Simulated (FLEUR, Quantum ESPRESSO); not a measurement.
A FLEUR input for a self-consistent single point of V₂AsC (P6_3/mmc, 8 atoms in the cell) (DFT, PBEsol, all-electron FLAPW (FLEUR), scalar-relativistic valence):

Input of the input generator:

```
V2AsC crystal
&input film=f /
5.8851934306 -0.0000001075 0.0000000000
-2.9425966222 5.0967270708 0.0000000000
0.0000000000 0.0000000000 21.2624235666
1.0
1.0 1.0 1.0

8
23 0.6666666667 0.3333333333 0.5919100000
23 0.3333333333 0.6666666667 0.4080900000
23 0.3333333333 0.6666666667 0.0919100000
23 0.6666666667 0.3333333333 0.9080900000
33 0.6666666667 0.3333333333 0.2500000000
33 0.3333333333 0.6666666667 0.7500000000
6 0.0000000000 0.0000000000 0.5000000000
6 0.0000000000 0.0000000000 -0.0000000000

&comp jspins=1 /
&exco xctyp='PBEs' /
&kpt div1=9 div2=9 div3=2 gamma=t /
&end /
```

```xml
<?xml version="1.0" encoding="UTF-8" standalone="no"?>
<fleurInput fleurInputVersion="0.39">
   <comment>
      V2AsC crystal                                                                                       
   </comment>
   <calculationSetup>
      <cutoffs Kmax="4.6" Gmax="18.4" GmaxXC="18.4" numbands="0"/>
      <scfLoop itmax="100" minDistance="0.00001" maxIterBroyd="15" imix="Anderson" alpha="0.05" precondParam="0.0" spinf="2.0"/>
      <coreElectrons ctail="T" frcor="F" kcrel="0" coretail_lmax="0"/>
      <xcFunctional name="PBEs" relativisticCorrections="F"/>
      <magnetism jspins="1"/>
      <soc l_soc="F" theta="0.0" phi="0.0" spav="F"/>
      <expertModes spex="0" secvar="F"/>
      <geometryOptimization l_f="T" forcealpha="1.0" forcemix="BFGS" epsdisp="0.00001" epsforce="0.00001"/>
      <ldaU l_linMix="F" mixParam="0.05" spinf="1.0"/>
   </calculationSetup>
   <cell>
      <bzIntegration valenceElectrons="90.0" mode="hist" fermiSmearingEnergy="0.00367493">
         <kPointListSelection listName="default-1"/>
         <!-- k-points included here -->
         <xi:include xmlns:xi="http://www.w3.org/2001/XInclude" href="kpts.xml"> </xi:include>
      </bzIntegration>
      <!-- symmetry operations included here -->
      <xi:include xmlns:xi="http://www.w3.org/2001/XInclude" href="sym.xml"> </xi:include>
      <bulkLattice scale="1.0">
         <bravaisMatrix>
            <row-1>    5.8851934306000002    -0.0000001075000000     0.0000000000000000</row-1>
            <row-2>   -2.9425966222000000     5.0967270708000001     0.0000000000000000</row-2>
            <row-3>    0.0000000000000000     0.0000000000000000    21.2624235665999990</row-3>
         </bravaisMatrix>
      </bulkLattice>
   </cell>
   <atomSpecies>
      <species name="Vanadium (V)" element="V" atomicNumber="23">
         <mtSphere radius="2.29" gridPoints="807" logIncrement="0.015"/>
         <atomicCutoffs lmax="10" lnonsphr="8"/>
         <electronConfig flipSpins="F">
            <coreConfig>(1s1/2) (2s1/2) (2p1/2) (2p3/2)</coreConfig>
            <valenceConfig>(3s1/2) (3p1/2) (3p3/2) (4s1/2) (3d3/2) (3d5/2)</valenceConfig>
            <stateOccupation state="(3d3/2)" spinUp="0.6" spinDown="0.6"/>
            <stateOccupation state="(3d5/2)" spinUp="0.9" spinDown="0.9"/>
         </electronConfig>
         <energyParameters s="4" p="4" d="3" f="4"/>
         <lo type="SCLO" l="0" n="3" eDeriv="0"/>
         <lo type="SCLO" l="1" n="3" eDeriv="0"/>
      </species>
      <species name="Arsenic (As)" element="As" atomicNumber="33">
         <mtSphere radius="2.08" gridPoints="735" logIncrement="0.017"/>
         <atomicCutoffs lmax="8" lnonsphr="6"/>
         <electronConfig flipSpins="F">
            <coreConfig>(1s1/2) (2s1/2) (2p1/2) (2p3/2) (3s1/2) (3p1/2) (3p3/2)</coreConfig>
            <valenceConfig>(4s1/2) (3d3/2) (3d5/2) (4p1/2) (4p3/2)</valenceConfig>
            <stateOccupation state="(4p1/2)" spinUp="0.5" spinDown="0.5"/>
            <stateOccupation state="(4p3/2)" spinUp="1.0" spinDown="1.0"/>
         </electronConfig>
         <energyParameters s="4" p="4" d="3" f="4"/>
         <lo type="HELO" l="2" n="4" eDeriv="0"/>
      </species>
      <species name="Carbon (C)" element="C" atomicNumber="6">
         <mtSphere radius="1.29" gridPoints="457" logIncrement="0.022"/>
         <atomicCutoffs lmax="6" lnonsphr="4"/>
         <electronConfig flipSpins="F">
            <coreConfig>(1s1/2)</coreConfig>
            <valenceConfig>(2s1/2) (2p1/2) (2p3/2)</valenceConfig>
            <stateOccupation state="(2p1/2)" spinUp="0.3333333333333" spinDown="0.3333333333333"/>
            <stateOccupation state="(2p3/2)" spinUp="0.6666666666667" spinDown="0.6666666666667"/>
         </electronConfig>
         <energyParameters s="2" p="2" d="3" f="4"/>
      </species>
   </atomSpecies>
   <atomGroups>
      <atomGroup species="Vanadium (V)">
         <relPos label="                   1">-1.000/3.000 1.000/3.000 -.4080900000</relPos>
         <relPos label="                   2">1.000/3.000 -1.000/3.000 .4080900000</relPos>
         <relPos label="                   3">1.000/3.000 -1.000/3.000 .0919100000</relPos>
         <relPos label="                   4">-1.000/3.000 1.000/3.000 -.0919100000</relPos>
         <force calculate="T" relaxXYZ="TTT"/>
      </atomGroup>
      <atomGroup species="Arsenic (As)">
         <relPos label="                   5">-1.000/3.000 1.000/3.000 1.000/4.000</relPos>
         <relPos label="                   6">1.000/3.000 -1.000/3.000 -1.000/4.000</relPos>
         <force calculate="T" relaxXYZ="TTT"/>
      </atomGroup>
      <atomGroup species="Carbon (C)">
         <relPos label="                   7">.0000000000 .0000000000 1.000/2.000</relPos>
         <relPos label="                   8">.0000000000 .0000000000 .0000000000</relPos>
         <force calculate="T" relaxXYZ="TTT"/>
      </atomGroup>
   </atomGroups>
   <output dos="F" band="F" slice="F">
      <checks vchk="F" cdinf="F"/>
      <bandDOS minEnergy="-.5*Htr" maxEnergy="0.5*Htr" sigma="0.015" storeEVData="T"/>
      <vacuumDOS vacdos="F" integ="F" star="F" nstars="0" locx1="0.0" locy1="0.0" locx2="0.0" locy2="0.0" nstm="0" tworkf="0.0"/>
      <unfoldingBand unfoldBand="F" supercellX="1" supercellY="1" supercellZ="1"/>
      <plotting iplot="0" polar="F">
         <plot TwoD="T" vec1="  1.0  0.0  0.0" vec2="  0.0  1.0  0.0" vec3="  0.0  0.0  1.0" zero="  0.0  0.0  0.0" file="plot"/>
      </plotting>
      <chargeDensitySlicing numkpt="0" minEigenval="0.0" maxEigenval="0.0" nnne="0" pallst="F"/>
      <specialOutput eonly="F"/>
      <magneticCircularDichroism mcd="F" energyLo="-10.0" energyUp="0.0"/>
   </output>
  <!-- We include the file relax.xml here to enable relaxations (see documentation) -->
  <xi:include xmlns:xi="http://www.w3.org/2001/XInclude" href="relax.xml"> <xi:fallback/> </xi:include>
</fleurInput>
```

Q: Translate this input to Quantum ESPRESSO.

A: One input that does it (others would too):

```fortran
&control
 calculation = 'scf'
 prefix = 'V2AsC'
 outdir = './out'
 pseudo_dir = './'
 tprnfor = .true.
 tstress = .true.
/
&system
 ibrav = 0
 nat = 8
 ntyp = 3
 ecutwfc = 50
 ecutrho = 400
 occupations = 'smearing'
 smearing = 'fd'
 degauss = 0.0073499
 input_dft = 'pbesol'
/
&electrons
 conv_thr = 1e-10
 mixing_beta = 0.4
/
ATOMIC_SPECIES
V     50.9415  v_pbe_v1.4.uspp.F.UPF
As    74.9216  As.pbe-n-rrkjus_psl.0.2.UPF
C     12.0110  C.pbe-n-kjpaw_psl.1.0.0.UPF
ATOMIC_POSITIONS angstrom
V     1.557155123    0.899023929    6.659928637
V     0.000000000    1.798047858    4.591661363
V     0.000000000    1.798047858    1.034133637
V     1.557155123    0.899023929   10.217456363
As    1.557155123    0.899023929    2.812897500
As    0.000000000    1.798047858    8.438692500
C     0.000000000    0.000000000    5.625795000
C     0.000000000    0.000000000    0.000000000
K_POINTS automatic
9 9 2  0 0 0
CELL_PARAMETERS angstrom
   3.114310245     0.000000000     0.000000000
  -1.557155123     2.697071788     0.000000000
   0.000000000     0.000000000    11.251590000
```

Basis settings and potentials, where a program has them, do not carry over. This input uses DFT, PBEsol, plane waves, SSSP 1.1.2 efficiency (PBE) pseudopotentials.

The starting cell comes from a database of computed structures (which also holds hypothetical and non-ambient phases and stackings), without a prior relaxation at this level.
